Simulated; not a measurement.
**KCl, response to strain**

Consider KCl in the rock salt structure (space group Fm-3m, No. 225).

```
CELL_PARAMETERS angstrom
      0.00000     3.19058     3.19058
      3.19058     0.00000     3.19058
      3.19058     3.19058     0.00000
ATOMIC_POSITIONS crystal
  Cl 0.00000 0.00000 0.00000
  K  0.50000 0.50000 0.50000
```

Cartesian axes are those of the cell as printed.

Strains are applied to the cell and any free atomic positions relax; under biaxial strain the out-of-plane vector relaxes too.

The values are results of PBE, no spin-orbit coupling, not measurements.

Candidates:
(a) isotropic strain −5.54 %
(b) isotropic strain +4.20 %
(c) biaxial strain +1.80 %, plane normal [111], relaxed out of plane

Base values:

- Band gap: 5.05 eV

Q: Order them by band gap, highest first.

A: (a) isotropic strain −5.54 % (5.67 eV), (c) biaxial strain +1.80 %, plane normal [111], relaxed out of plane (4.94 eV), (b) isotropic strain +4.20 % (4.67 eV)

Gaps are Kohn–Sham eigenvalue differences; semilocal functionals usually give less than the measured gap. No phonon test of stability was made.
